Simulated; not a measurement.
**Relaxation of cell and atoms of Cr (Im-3m, 2 atoms in the cell) at several settings**

```
CELL_PARAMETERS angstrom
      2.97543     0.00000     0.00000
      0.00000     2.97543     0.00000
      0.00000     0.00000     2.97543
ATOMIC_POSITIONS crystal
  Cr 0.00000 0.00000 0.00000
  Cr 0.50000 0.50000 0.50000
```
Moments meant for the start (each program seeds them in its own way; μB, in the order of the atoms Cr Cr): 3.0 3.0.

Base: PBE, PAW files. Its settings: kpoints.mp_grid.grid = 8 8 8; hamiltonian.xc = pbe; hamiltonian.pseudopotentials = {kind: paw} (the program's default PAW files); magnetization.spin_polarized = true; scf.occupations.method = fermi_dirac; scf.occupations.width = 0.1 eV. Starting volume 13.17 Å³ per atom.

Each line gives the change from the base single point and the result:

- hamiltonian.dispersion: default → d3bj; relax: default → cell and atoms [DFT, PBE-D3BJ, plane waves, PAW files]: pressure 0.00 GPa; final cell a = b = c = 2.823 Å, α = β = γ = 90.00°; final volume per atom 11.25 Å³; relaxation steps 7.
- relax: default → cell and atoms; relax.cell.p_target: default → -2 GPa: pressure -2.00 GPa; final cell a = 2.857 Å, b = 2.857 Å, c = 2.857 Å, α = 90.00°, β = 90.00°, γ = 90.00°; final volume per atom 11.66 Å³; relaxation steps 7; free energy against the base single point -63.6 meV/atom.
- hamiltonian.xc: pbe → pbesol; relax: default → cell and atoms [DFT, PBEsol, plane waves, PAW files made with PBE]: pressure 0.04 GPa; final cell a = b = c = 2.8156 Å, α = β = γ = 90.00°; final volume per atom 11.16 Å³; relaxation steps 5.

The starting cell comes from a database of computed structures (which also holds hypothetical and non-ambient phases and stackings), without a prior relaxation at this level. Its lattice was rescaled by a random factor within 2.5 % of one. The program's own search went on from the first solution to a lower state. The parallel starting moments were not kept: the base single point ended antiferromagnetic (1.72 μB per atom, opposite on the two sites), and all three relaxations ended non-magnetic. The final cells are thus those of non-magnetic Cr, not of its antiferromagnetic state, and the free energy against the base also holds the change of magnetic state. The program's pressure includes its estimate of the finite-basis (Pulay) stress.

Keys are those of the program.
